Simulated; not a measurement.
## bcc Mo (1 1 0) on Si0.75Ge0.25, ordered (0 0 1) (film strained to the substrate, started from cuts of the bulks and a machine-learned relaxation; slabs Ge10Si34 and Mo45, which can lie off the formulas)

A periodic stack without vacuum, bcc Mo (1 1 0) on Si0.75Ge0.25, ordered (0 0 1) (film strained to the substrate, started from cuts of the bulks and a machine-learned relaxation; slabs Ge10Si34 and Mo45, which can lie off the formulas): substrate slab Ge10Si34, film Mo45, surface cells [[-1, 1], [-1, -1]] and [[-4, -1], [-3, -3]], film strained by -4.7 and +1.1 %, outermost planes Si/Si and Mo/Mo as cut, which need not be the usual terminations and can put a slab off its formula.

The start was prepared with a machine-learned potential, and the result is one local minimum, with the in-plane cell held and forces under 0.04 eV/Å; the film can end far from its bulk form.

The numbers are results of PBE (plane waves to 420 eV, PAW), not measurements. Scalar-relativistic, without spin–orbit coupling; the runs are not spin-polarised; PBE gaps are too small against experiment. Its k-point mesh 4×4×1, Fermi–Dirac width 0.05 eV.

- interface area: 61.2 Å²
- period: 25.94 Å
- heights between the nearest atoms of the two slabs at the two interfaces: 1.89 and 1.92 Å
- Mo–Si contacts across the interfaces within 1.22 times the sum of covalent radii: 35, mean 2.72 Å
- Ge–Mo contacts across the interfaces within 1.22 times the sum of covalent radii: 8, mean 2.85 Å

```
CELL_PARAMETERS angstrom
      7.82440     0.00000    -0.01200
      0.00039     7.82435     0.03008
     -2.00004    -1.85653    25.93335
ATOMIC_POSITIONS crystal
  Ge 0.57357 0.57577 0.17966
  Ge 0.07815 0.06836 0.17905
  Si 0.56515 0.06271 0.17964
  Si 0.08362 0.58479 0.18044
  Si 0.62979 0.99153 0.04976
  Si 0.95474 0.92771 0.04945
  Si 0.62588 0.66590 0.05011
  Si 0.95971 0.25111 0.05316
  Ge 0.62776 0.33003 0.06001
  Ge 0.29776 0.78671 0.06206
  Si 0.28446 0.29613 0.06359
  Si 0.94818 0.58603 0.05017
  Si 0.80811 0.96846 0.13373
  Si 0.30943 0.55287 0.12302
  Si 0.30770 0.05923 0.12056
  Si 0.82033 0.66125 0.13398
  Ge 0.63582 0.60339 0.39140
  Ge 0.12699 0.13030 0.39474
  Si 0.63279 0.13626 0.39176
  Si 0.12698 0.60952 0.39462
  Si 0.58508 0.32808 0.23046
  Si 0.09891 0.83664 0.23686
  Si 0.58314 0.83651 0.23670
  Si 0.08881 0.33922 0.22926
  Ge 0.85314 0.34388 0.28337
  Ge 0.35576 0.84908 0.29394
  Si 0.34788 0.34725 0.28304
  Si 0.85464 0.84652 0.28637
  Si 0.86491 0.10885 0.33862
  Si 0.36214 0.59401 0.34145
  Si 0.36766 0.12623 0.34113
  Si 0.87227 0.60549 0.33789
  Si 0.66800 0.38161 0.45300
  Si 0.13323 0.87731 0.44300
  Si 0.62925 0.88221 0.43412
  Si 0.14697 0.38635 0.45396
  Ge 0.93368 0.40987 0.52079
  Ge 0.40421 0.88570 0.49261
  Si 0.42221 0.39017 0.50120
  Si 0.88172 0.90057 0.48745
  Si 0.81986 0.12204 0.54864
  Si 0.47413 0.65600 0.54880
  Si 0.48352 0.14111 0.54654
  Si 0.82268 0.70929 0.54795
  Mo 0.00331 0.60269 0.62303
  Mo 0.66985 0.71594 0.62844
  Mo 0.00289 0.27362 0.62174
  Mo 0.66627 0.38372 0.62696
  Mo 0.99881 0.93799 0.62267
  Mo 0.33656 0.49743 0.62329
  Mo 0.66783 0.05070 0.62747
  Mo 0.32891 0.16210 0.62753
  Mo 0.33053 0.82981 0.62413
  Mo 0.86034 0.84753 0.71219
  Mo 0.52113 0.95849 0.71194
  Mo 0.85894 0.51319 0.71077
  Mo 0.52175 0.62450 0.71244
  Mo 0.85660 0.18074 0.71192
  Mo 0.19211 0.73625 0.70948
  Mo 0.52369 0.29274 0.71196
  Mo 0.19052 0.40371 0.71131
  Mo 0.18560 0.07119 0.71101
  Mo 0.71305 0.08969 0.79925
  Mo 0.37986 0.19999 0.79949
  Mo 0.71361 0.75599 0.79926
  Mo 0.38007 0.86662 0.79920
  Mo 0.71288 0.42328 0.79921
  Mo 0.04703 0.97890 0.79885
  Mo 0.37895 0.53313 0.79905
  Mo 0.04717 0.64540 0.79920
  Mo 0.04586 0.31267 0.79932
  Mo 0.56859 0.32905 0.88650
  Mo 0.23596 0.44285 0.88689
  Mo 0.56960 0.99602 0.88691
  Mo 0.23565 0.10989 0.88623
  Mo 0.56817 0.66247 0.88697
  Mo 0.90302 0.22193 0.88646
  Mo 0.23510 0.77587 0.88597
  Mo 0.90418 0.88852 0.88660
  Mo 0.90215 0.55431 0.88667
  Mo 0.42257 0.57119 0.97235
  Mo 0.09634 0.68972 0.97530
  Mo 0.42094 0.23733 0.97494
  Mo 0.09626 0.35613 0.97486
  Mo 0.41943 0.90510 0.97289
  Mo 0.75741 0.45729 0.97359
  Mo 0.09283 0.02294 0.97187
  Mo 0.75760 0.12786 0.97360
  Mo 0.75986 0.79198 0.97415
```
